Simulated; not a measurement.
# Pressure series in LiOsO3

The parent structure is LiOsO3 (space group R3c, No. 161; a = 5.030 Å, c = 13.219 Å (hexagonal axes); a cell from a computed database, its experimental status unchecked).

Cell and atoms are relaxed at each pressure.

Computed with PBEsol (PAW; 420 eV plane waves; without spin-orbit coupling).

```tsv
P (GPa)	V (Å³/atom)
-2.00	9.769
-0.99	9.710
0.30	9.638
0.69	9.615
1.50	9.570
3.00	9.490
5.00	9.387
7.50	9.266
10.00	9.151
```

Problem. Fit a third-order Birch–Murnaghan equation of state.

Solution. Least squares on P(V) = (3B₀/2)[(V₀/V)^(7/3) − (V₀/V)^(5/3)]·[1 + (3/4)(B₀′ − 4)((V₀/V)^(2/3) − 1)] gives V₀ = 9.65 Å³/atom, B₀ = 171 GPa and B₀′ = 3.5.

Load acts through the strain it causes; cell and atoms are relaxed under it. No phonon test of stability was made. No other phases were tried under pressure. Seeded moments were not kept for the base. No Hubbard U is applied, and correlation can decide whether such a compound is a metal. All final runs are without spin polarisation.
